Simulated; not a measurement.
Structures of equal composition on the (115) surface of silicon: 2 pairs of surface atoms bonded, Cl on both atoms of one pair (paired Si at depth 0.0 Å) alone; 2 pairs of surface atoms bonded, Cl on both atoms of one pair (paired Si at depth 1.1 Å) alone. The slabs share one bottom face, and each structure is named by its start. These are constructed structures in small cells; real faces may alloy, dewet or reconstruct in larger ones, and not all known structures of the face are among them. Slabs of about 16 Å, Fermi-Dirac smearing of 0.025 eV. Bottom of the slabs: built like the top, H on every dangling bond, free. Relaxed from the named starts with such symmetry as they have, on meshes of like density; energies extrapolated to zero smearing; spin only where a row says so; no spin-orbit coupling, no U. Brackets mark spin-polarised runs. Where a second, spin-polarised start was run, the lower counts.

All values below come from PBE (plane waves to 420 eV, PAW).

Question: Put the candidates in order of energy per 1x1 cell, lowest first, for PBE.

Answer: 2 pairs of surface atoms bonded, Cl on both atoms of one pair (paired Si at depth 1.1 Å) alone (0.000 eV [spin start, ended non-magnetic], gap 0.79 eV on the mesh), 2 pairs of surface atoms bonded, Cl on both atoms of one pair (paired Si at depth 0.0 Å) alone (0.408 eV, gap 0.25 eV on the mesh)
